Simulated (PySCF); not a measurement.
PySCF 2.14.0, CCSD(T) (frozen core)/def2-svp: Ga2(mu-H)2(H)4 ([GaH3].[GaH3]), 8 atoms. The geometry is a generated start, not checked to be a minimum at this level.

- all virtual orbitals
- basis = def2-svp
- two-electron scheme = exact four-centre integrals
- frozen core = true
- mol.max_memory = 7000 MB
- mf.init_guess = minao (default)
- mf.DIIS = CDIIS (default)
- mf.diis_space = 8 (default)
- mf.conv_tol = 1e-09 (default)
- basis functions (reference run) = 94

```xyz
8

Ga     1.3236    -0.0346    -0.0019
Ga    -1.3189     0.0316     0.0063
H     -0.0139     1.2587     0.0137
H      2.0806     0.0041     1.3507
H      2.0255    -0.0018    -1.3843
H      0.0027    -1.2571     0.0216
H     -2.0669     0.0040     1.3636
H     -2.0326    -0.0049    -1.3695
```

The reference run has mycc.conv_tol = 1e-09 Hartree, mycc.conv_tol_normt = 1e-07; it is not itself proven converged. One run each, on a shared machine, so no times are given.

Measured:

| setting | CCSD iterations | energy against the reference |
|---|---|---|
| the reference | 13 | — |
| mycc.conv_tol = 1e-07 (default), mycc.conv_tol_normt = 1e-05 (default) | 8 | under 0.001 meV/atom |
| mycc.conv_tol = 1e-05 Hartree, mycc.conv_tol_normt = 0.0001 | 6 | +0.0024 meV/atom |
| mycc.conv_tol = 0.0001 Hartree, mycc.conv_tol_normt = 0.001 | 5 | +0.020 meV/atom |

Q: Predict the row for mycc.conv_tol = 0.001 Hartree, mycc.conv_tol_normt = 0.01.

A: CCSD iterations: 4; energy against the reference: −0.20 meV/atom. Total energies are compared; such shifts often cancel in part in energy differences.
